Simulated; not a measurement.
A working input for Y₂O₃ (Ia-3, 40 atoms in the cell) (DFT, LDA (PW92), plane waves, PAW files made with PBE):

Input:
```yaml
crystal:
  lattice:
    - [-5.36451600, 5.36451600, 5.36451600]
    - [5.36451600, -5.36451600, 5.36451600]
    - [5.36451600, 5.36451600, -5.36451600]
  atoms:
    - { symbol: Y, position: [0.50000000, 0.50000000, 0.50000000] }
    - { symbol: Y, position: [0.50000000, 0.00000000, 0.00000000] }
    - { symbol: Y, position: [0.00000000, 0.00000000, 0.50000000] }
    - { symbol: Y, position: [0.00000000, 0.50000000, 0.00000000] }
    - { symbol: Y, position: [0.25000000, 0.71650000, 0.46650000] }
    - { symbol: Y, position: [0.75000000, 0.78350000, 0.03350000] }
    - { symbol: Y, position: [0.46650000, 0.25000000, 0.71650000] }
    - { symbol: Y, position: [0.03350000, 0.75000000, 0.78350000] }
    - { symbol: Y, position: [0.71650000, 0.46650000, 0.25000000] }
    - { symbol: Y, position: [0.78350000, 0.03350000, 0.75000000] }
    - { symbol: Y, position: [0.75000000, 0.28350000, 0.53350000] }
    - { symbol: Y, position: [0.25000000, 0.21650000, 0.96650000] }
    - { symbol: Y, position: [0.53350000, 0.75000000, 0.28350000] }
    - { symbol: Y, position: [0.96650000, 0.25000000, 0.21650000] }
    - { symbol: Y, position: [0.28350000, 0.53350000, 0.75000000] }
    - { symbol: Y, position: [0.21650000, 0.96650000, 0.25000000] }
    - { symbol: O, position: [0.53610000, 0.77370000, 0.54340000] }
    - { symbol: O, position: [0.73030000, 0.99270000, 0.95660000] }
    - { symbol: O, position: [0.76970000, 0.72630000, 0.26240000] }
    - { symbol: O, position: [0.96390000, 0.50730000, 0.23760000] }
    - { symbol: O, position: [0.54340000, 0.53610000, 0.77370000] }
    - { symbol: O, position: [0.95660000, 0.73030000, 0.99270000] }
    - { symbol: O, position: [0.26240000, 0.76970000, 0.72630000] }
    - { symbol: O, position: [0.23760000, 0.96390000, 0.50730000] }
    - { symbol: O, position: [0.77370000, 0.54340000, 0.53610000] }
    - { symbol: O, position: [0.99270000, 0.95660000, 0.73030000] }
    - { symbol: O, position: [0.72630000, 0.26240000, 0.76970000] }
    - { symbol: O, position: [0.50730000, 0.23760000, 0.96390000] }
    - { symbol: O, position: [0.46390000, 0.22630000, 0.45660000] }
    - { symbol: O, position: [0.26970000, 0.00730000, 0.04340000] }
    - { symbol: O, position: [0.23030000, 0.27370000, 0.73760000] }
    - { symbol: O, position: [0.03610000, 0.49270000, 0.76240000] }
    - { symbol: O, position: [0.45660000, 0.46390000, 0.22630000] }
    - { symbol: O, position: [0.04340000, 0.26970000, 0.00730000] }
    - { symbol: O, position: [0.73760000, 0.23030000, 0.27370000] }
    - { symbol: O, position: [0.76240000, 0.03610000, 0.49270000] }
    - { symbol: O, position: [0.22630000, 0.45660000, 0.46390000] }
    - { symbol: O, position: [0.00730000, 0.04340000, 0.26970000] }
    - { symbol: O, position: [0.27370000, 0.73760000, 0.23030000] }
    - { symbol: O, position: [0.49270000, 0.76240000, 0.03610000] }
kpoints:
  mp_grid: { grid: [3, 3, 3] }
hamiltonian:
  xc: lda
  pseudopotentials: { paw: { folder: ./paw }, kind: paw }
scf:
  occupations: { method: methfessel_paxton, width: 0.02 Ry }
output:
  forces: true
  eigenvalues: true
  stress: true
```

The run converged in 9 iterations: free energy E − TS (on the zero of these files) -73341.2877 eV; top of the valence band (on the code's own zero) 7.20 eV; gap on the k-point mesh 3.87 eV; pressure -10.64 GPa; largest force (vector length) 0.428 eV/Å. Each of these slips is then made, one at a time:

(1)
```diff
+  convergence: { dr2_threshold: 1.0e-02 eV }
```

(2)
```diff
+  max_iter: 40
+  convergence: { dr2_threshold: 1.0e-22 eV }
```

Task: What happens in each case?

Result: 
(1) A convergence threshold that is too loose. The run converged in 5 iterations, and against the sound input the free energy hardly moves (within 1 meV/atom), the pressure moves little (-10.64 to -10.63 GPa), the largest force stays at 0.428 eV/Å and the gap on the mesh hardly changes (3.873 to 3.868 eV).

(2) A threshold far tighter than needed, beside a limit on iterations. The run converged in 20 iterations, and against the sound input the free energy stays essentially unchanged (within 1 meV/atom), the pressure stays at -10.64 GPa, the largest force stays at 0.428 eV/Å and the gap on the mesh stays at 3.873 eV. It cost iterations: the sound input took 9.

The starting cell was generated: these elements placed on a structure prototype, without a prior relaxation; it need not be a known phase or ordering of this composition. Its lattice was rescaled by a random factor within 2.5 % of one. In the base run, with a pressure of about -11 GPa the cell is away from its equilibrium volume at this level. The program's pressure includes its estimate of the finite-basis (Pulay) stress.

Left out of this page: 2 runs of the series outside the window shown, repeating another row's setting, or not comparable; 2 runs of the series stopped by limits of time or memory.
